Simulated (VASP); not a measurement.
# MgO: band gap against strain

MgO (rock salt, Fm-3m, 9.227 Å³/atom and stress up to 0.22 GPa in the relaxed cell, cube axes along x, y and z) under a strain ε along a cube axis (axis z), the other axes held. r2SCAN in VASP (plane waves, PAW), 600 eV, 12×12×12 Γ-centred mesh, Gaussian smearing 0.05 eV; ions are relaxed, or left where forces stay under 0.02 eV/Å, within the symmetry of each cell. Gaps are the smallest on the run's k-mesh, which can miss an edge that lies off it, without spin-orbit coupling; in all rows the valence edge lies at Γ and the conduction edge at Γ.

Here s stands for strain and Eg for gap.

| strain (%) | gap (eV) |
|---|---|
| 0.00 | 5.732 |
| 0.50 | 5.674 |
| 1.00 | 5.616 |
| 1.50 | 5.558 |
| 3.00 | ? |

Problem. Using a straight line, estimate the missing Eg at s = 3.00 from the other rows, showing the fit.

Solution. Means: s 0.75000, Eg 5.6450. About the means, the sum of products is -0.14500 and the sum of squares of s is 1.2500; the slope is their ratio. Least squares gives Eg = 5.7320 - 0.11600·s. Residuals (row less fit): 0.0000, 0.0000, 0.0000, 0.0000; standard error 0.0000 (degrees of freedom: 2). Over these rows the gap moves by -11.60 ± 0.01 eV per unit strain. At the withheld row, Eg = 5.7320 - 0.11600 × 3.0 = 5.3840 eV. The calculation gives 5.388 eV, 0.0040 eV above the prediction (1.2 % of the range of Eg in the table). The row lies outside the fitted rows, so this is an extrapolation. The scatter of the fitted rows lies at the last printed digit.

A polynomial of degree 2 through the 6 other runs of the series gives 5.387 there, so most of the miss is curvature that the fit leaves out. Rows are the converged runs of the series near zero and its far end; series whose fitted rows scatter by over a few per cent of the range, as at a crossing or softening among them, aren't shown in this form, nor equations of state whose B0' disagrees with the runs' pressures. Most that stay on the fit to the last digits aren't either.
